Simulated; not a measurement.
A structure of (B,Al)N alloy cell Al3B5N8 (wurtzite start) off equilibrium:

```xyz
16
Lattice="5.5891 0.0000 0.0000 0.0000 4.8362 0.0035 0.0000 0.0032 4.4914" Properties=species:S:1:pos:R:3 pbc="T T T"
B     -0.0721     1.6619    -0.0200
B      2.8667     1.6619    -0.0200
Al     1.3973     3.9388     0.0051
Al     4.1918     4.0457    -0.0173
Al     1.3973     0.8822     2.2210
B      4.1918     0.9039     2.2368
B      2.8478     3.1587     2.2877
B     -0.0532     3.1587     2.2877
N     -0.1578     1.7020     1.6019
N      2.9523     1.7020     1.6019
N      1.3973     3.8536     1.8499
N      4.1918     4.0956     1.8567
N      1.3973     0.9189     4.1110
N      4.1918     0.9414     3.8504
N      2.8160     3.0436     3.8252
N     -0.0215     3.0436     3.8252
```

Method: PBE (plane waves to 420 eV, PAW). Scalar-relativistic, without spin–orbit coupling. Its k-point mesh 3×4×4, Fermi–Dirac width 0.01 eV.

What forces act on the atoms (eV/Å, in the order given), and what is the pressure?


| atom | Fx | Fy | Fz |
|---|---|---|---|
| B1 | 0.321 | -0.091 | 0.219 |
| B2 | -0.321 | -0.091 | 0.219 |
| Al3 | 0.000 | 0.247 | -0.209 |
| Al4 | 0.000 | -0.286 | -0.037 |
| Al5 | 0.000 | -0.576 | -0.043 |
| B6 | 0.000 | 0.042 | -0.141 |
| B7 | -0.323 | 0.110 | -0.146 |
| B8 | 0.323 | 0.110 | -0.146 |
| N9 | -0.368 | 0.136 | 0.280 |
| N10 | 0.368 | 0.136 | 0.280 |
| N11 | 0.000 | -0.215 | -0.068 |
| N12 | 0.000 | 0.031 | -0.238 |
| N13 | 0.000 | 0.172 | -0.321 |
| N14 | 0.000 | 0.407 | 0.050 |
| N15 | 0.182 | -0.066 | 0.151 |
| N16 | -0.182 | -0.066 | 0.151 |

Pressure: 0.87 GPa.
